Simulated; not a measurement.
Worked example: self-consistent single point of KFe2Se2 (I4/mmm, 10 atoms in the cell) in the unnamed code.

Computed with PBEsol, PAW files made with PBE (plane waves; the unnamed code).

The change in words: 2 x 1 x 1 supercell, mesh divided and rounded up; kpoints.mp_grid.grid: 7 7 7 → 4 7 7. Reference geometry:
```yaml
crystal:
  lattice:
    - [-1.87078, 1.87078, 7.37050]
    - [1.87078, -1.87078, 7.37050]
    - [1.87078, 1.87078, -7.37050]
  atoms:
    - { symbol: K, position: [0.00000, 0.00000, 0.00000] }
    - { symbol: Fe, position: [0.75000, 0.25000, 0.50000], spin: 4.0 }
    - { symbol: Fe, position: [0.25000, 0.75000, 0.50000], spin: 4.0 }
    - { symbol: Se, position: [0.64118, 0.64118, 0.00000] }
    - { symbol: Se, position: [0.35882, 0.35882, 0.00000] }
```
(The spins are starting values, not results.)

Reference input (self-consistent single point, DFT, PBEsol, plane waves, PAW files made with PBE): kpoints.mp_grid.grid = 7 7 7; hamiltonian.xc = pbesol; hamiltonian.pseudopotentials = {kind: paw} (the program's default PAW files); magnetization.spin_polarized = true; scf.occupations.method = cold; scf.occupations.width = 0.1 eV. This run's input differs from it in these lines:

Unnamed-code input:
```diff
@@ -2,3 +2,3 @@
   lattice:
-    - [-1.870781, 1.870781, 7.370504]
+    - [-3.741562, 3.741562, 14.741008]
     - [1.870781, -1.870781, 7.370504]
@@ -7,8 +7,13 @@
     - { symbol: K, position: [0.000000, 0.000000, 0.000000] }
-    - { symbol: Fe, position: [0.750000, 0.250000, 0.500000], spin: 4.0 }
-    - { symbol: Fe, position: [0.250000, 0.750000, 0.500000], spin: 4.0 }
-    - { symbol: Se, position: [0.641180, 0.641180, 0.000000] }
-    - { symbol: Se, position: [0.358820, 0.358820, 0.000000] }
+    - { symbol: K, position: [0.500000, 0.000000, 0.000000] }
+    - { symbol: Fe, position: [0.375000, 0.250000, 0.500000], spin: 4.0 }
+    - { symbol: Fe, position: [0.875000, 0.250000, 0.500000], spin: 4.0 }
+    - { symbol: Fe, position: [0.125000, 0.750000, 0.500000], spin: 4.0 }
+    - { symbol: Fe, position: [0.625000, 0.750000, 0.500000], spin: 4.0 }
+    - { symbol: Se, position: [0.320590, 0.641180, 0.000000] }
+    - { symbol: Se, position: [0.820590, 0.641180, 0.000000] }
+    - { symbol: Se, position: [0.179410, 0.358820, 0.000000] }
+    - { symbol: Se, position: [0.679410, 0.358820, 0.000000] }
 kpoints:
-  mp_grid: { grid: [7, 7, 7] }
+  mp_grid: { grid: [4, 7, 7] }
 hamiltonian:
```

Output, abridged:

```
SCF iter   1: F=—  HF=-42527.563580 eV  |F-HF|=—  |Δ(HF+E_count)|=         —  Δρ=6.48e-2 (↑3.09e-2 ↓6.48e-2)  dr2=1.11e1  dr2_m=3.03e0  M=11.903 μB ∫|m|=12.136 μB  β_m=0.30  ethr=3.10e-3  ⟨swp⟩=7.2  Hψ=75686  notcnv=0  defer=64
Mixer restart at iter 1: flushing history
all-band conjugate gradients solve this SCF's bands
preconditioner: auto → Kerker (q_TF=auto, 2.575 Å⁻¹)
   [... lines left out ...]
SCF iter  15: F=—  HF=-42529.049423 eV  |F-HF|=—  |Δ(HF+E_count)|=   2.75e-7  S|Δr|=    0.00e0  Δρ=4.06e-6 (↑3.59e-6 ↓4.06e-6)  dr2=3.96e-7  dr2_m=1.41e-8  M=11.849 μB ∫|m|=12.136 μB  β_m=0.84  ethr=1.60e-9  ⟨swp⟩=2.0  Hψ=18849  notcnv=0  defer=2705
SCF iter  16: F=-42529.049423 eV  HF=-42529.049423 eV  |F-HF|=3.53e-8  |Δ(HF+E_count)|=   5.45e-8  S|Δr|=    0.00e0  Δρ=2.97e-6 (↑1.17e-6 ↓2.97e-6)  dr2=4.86e-8  dr2_m=3.04e-9  M=11.849 μB ∫|m|=12.136 μB  ethr=6.85e-11  ⟨swp⟩=9.1  Hψ=90677  notcnv=0
SCF 1 converged in 16 iterations: F = -42529.049423 eV  dr2 = 4.86e-8
Stability not checked (fill_not_monotonic)
Magnetization: 11.8491 μB (78.9245 up, 67.0755 down)
Absolute magnetization: 12.1309 μB (∫|ρ↑−ρ↓|, with the PAW one-centre terms)
Spin contamination: 0.2285 ħ² per cell (⟨S²⟩ above its minimum at these occupations)
Per-site moments (μB) at R_I (Å): [(0.025561651462509712, 1.3885247606631144), (0.025561651462509685, 1.3885247606631144), (2.75723054873528, 1.0165435667507194), (2.7572305487352815, 1.0165435667507188), (2.757230548735281, 1.016543566750719), [...]
Free energy (F): -42529.049423 eV
Internal energy: -42529.056235 eV  (E = F + TS)
   [... lines left out ...]
Fermi energy:    9.757423 eV
   [... lines left out ...]
  atom  10  Se     0.00257177     0.00290440    -0.07018710
--- Stress (GPa, compression-positive) ---
       -2.325067       0.003416       0.005483
        0.003414      -2.527353       0.010608
        0.005483       0.010608      -1.517254
  P = ⅓ Tr σ = -2.1232 GPa (-21.232 kbar)
  The stress holds the Pulay correction. Without it, at fixed plane waves, as pw.x and ABINIT print it: P = -2.1693 GPa
```

The run converged in 16 iterations. Against the reference run the free energy stays essentially unchanged (within 1 meV/atom), the pressure goes from -1.94 to -2.12 GPa, the largest force goes from 0.018 to 0.070 eV/Å and the size of the net moment moves little (1.20 to 1.18 μB/atom). Both cells describe the same crystal, so these shifts are no effect of the supercell itself: 4 divisions along the doubled vector don't sample the same k-points as 7 along the single one, and the pressure and forces aren't converged with the mesh to better than such shifts.

The starting cell comes from a database of computed structures (which also holds hypothetical and non-ambient phases and stackings), without a prior relaxation at this level. Its lattice was rescaled by a random factor within 2.5 % of one. The magnetic order is ferromagnetic, as reached from the typed start; others were not searched systematically. The unnamed code's pressure includes its estimate of the finite-basis (Pulay) stress.

The mesh has a lower symmetry than the crystal, so small forces and shears that the space group forbids can appear.

Cost on one core of a shared machine: roughly 5 min.
